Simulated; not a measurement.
Start of a relaxation of zinc-blende CdTe (1 1 1) on zinc-blende HgTe (1 1 1) (film strained to the substrate, started from cuts of the bulks and a machine-learned relaxation; slabs Hg4Te4 and Cd3Te3, which can lie off the formulas), prepared with a machine-learned potential:

```yaml
crystal:
  lattice:
    - [4.70179, 0.00000, 0.00514]
    - [2.35090, 4.07187, 0.01755]
    - [2.77291, 2.13822, 27.26961]
  atoms:
    - { symbol: Hg, position: [0.18893, 0.38613, 0.02561] }
    - { symbol: Hg, position: [0.47651, 0.64184, 0.18137] }
    - { symbol: Hg, position: [0.76259, 0.90773, 0.31984] }
    - { symbol: Hg, position: [0.09088, 0.09212, 0.46054] }
    - { symbol: Te, position: [0.54422, 0.67768, 0.06502] }
    - { symbol: Te, position: [0.80027, 0.95771, 0.21233] }
    - { symbol: Te, position: [0.08504, 0.22076, 0.35469] }
    - { symbol: Te, position: [0.39941, 0.42455, 0.50287] }
    - { symbol: Cd, position: [0.18502, 0.62578, 0.67903] }
    - { symbol: Cd, position: [0.45992, 0.90675, 0.82292] }
    - { symbol: Cd, position: [0.72458, 0.18994, 0.96216] }
    - { symbol: Te, position: [0.12076, 0.85675, 0.57949] }
    - { symbol: Te, position: [0.50156, 0.94276, 0.71979] }
    - { symbol: Te, position: [0.77991, 0.21995, 0.86037] }
```

Computed with PBE (plane waves to 420 eV, PAW). Scalar-relativistic, without spin–orbit coupling; the runs are not spin-polarised. Its k-point mesh 6×6×1, Fermi–Dirac width 0.05 eV.

Held fixed: cell quantities a, b, gamma; free forces relaxed under 0.04 eV/Å.

Task: What does it relax into, and how much energy is released?

Result: The energy falls by 0.846 eV, and the end has space group P1.

```yaml
crystal:
  lattice:
    - [4.70160, -0.00033, -0.04300]
    - [2.35046, 4.07113, -0.09152]
    - [2.49394, 1.57001, 26.83732]
  atoms:
    - { symbol: Hg, position: [0.17502, 0.38939, 0.03410] }
    - { symbol: Hg, position: [0.46218, 0.68437, 0.17814] }
    - { symbol: Hg, position: [0.73446, 0.97970, 0.32076] }
    - { symbol: Hg, position: [0.20974, 0.21641, 0.46020] }
    - { symbol: Te, position: [0.49657, 0.71192, 0.07244] }
    - { symbol: Te, position: [0.78239, 0.00820, 0.21542] }
    - { symbol: Te, position: [0.05711, 0.30442, 0.35894] }
    - { symbol: Te, position: [0.44943, 0.57010, 0.50708] }
    - { symbol: Cd, position: [0.35318, 0.41201, 0.67665] }
    - { symbol: Cd, position: [0.59242, 0.77206, 0.82016] }
    - { symbol: Cd, position: [0.22581, 0.41113, 0.93160] }
    - { symbol: Te, position: [0.02334, 0.74456, 0.59059] }
    - { symbol: Te, position: [0.64985, 0.75358, 0.71551] }
    - { symbol: Te, position: [0.90810, 0.09258, 0.86443] }
```
